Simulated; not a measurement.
C under a change: As on a C site, symmetric start

Consider an 8-atom supercell of C in the graphite type structure (space group P6_3/mmc, No. 194; a = 2.455 Å, c = 6.670 Å; layered, stacked along the Cartesian z axis) at its relaxed geometry.

One thing is altered: one C atom is replaced by As, atoms relaxed at fixed cell.

Level of theory: r2SCAN+rVV10 (PAW; 500 eV plane waves; without spin-orbit coupling), earlier PAW set. k-mesh 6×10×4 (Γ-centred); smearing 0.05 eV (Fermi–Dirac).

| quantity | base | changed | shift |
|---|---|---|---|
| pressure | 0.0 GPa | 81.7 GPa | +81.7 GPa |
| largest displacement of a host atom from its site in the perfect cell | – | 2.87 Å | – |

Final structure:

```yaml
crystal:
  lattice:
    - [3.68282, -2.12628, 0.00000]
    - [1.22761, 2.12628, 0.00000]
    - [0.00000, 0.00000, 6.67049]
  atoms:
    - { symbol: As, position: [0.32419, 0.00000, 0.25000] }
    - { symbol: C, position: [0.80469, 0.50000, 0.25000] }
    - { symbol: C, position: [0.68653, 0.00000, 0.75000] }
    - { symbol: C, position: [0.18573, 0.50000, 0.75000] }
    - { symbol: C, position: [0.09875, 0.50000, 0.25000] }
    - { symbol: C, position: [0.69437, 0.00000, 0.25000] }
    - { symbol: C, position: [0.85285, 0.50000, 0.75000] }
    - { symbol: C, position: [0.35291, 0.00000, 0.75000] }
```

The cell is small, so the values are those of an ordered compound at a high defect concentration; dilute-limit values will differ. A case with no gap was solved on a k-mesh chosen for an insulator, which is coarse for it. Most of the largest displacement is the layer with As sliding as a whole against the other layer, not a distortion around As. The defect started on the symmetric site and kept its symmetry, which held As in the plane of its layer, so it may sit on a saddle. The pressure is that of this flat structure at fixed cell, and it comes almost wholly from stress within the layers. All final runs are without spin polarisation. The defect cell is not spin-polarised.
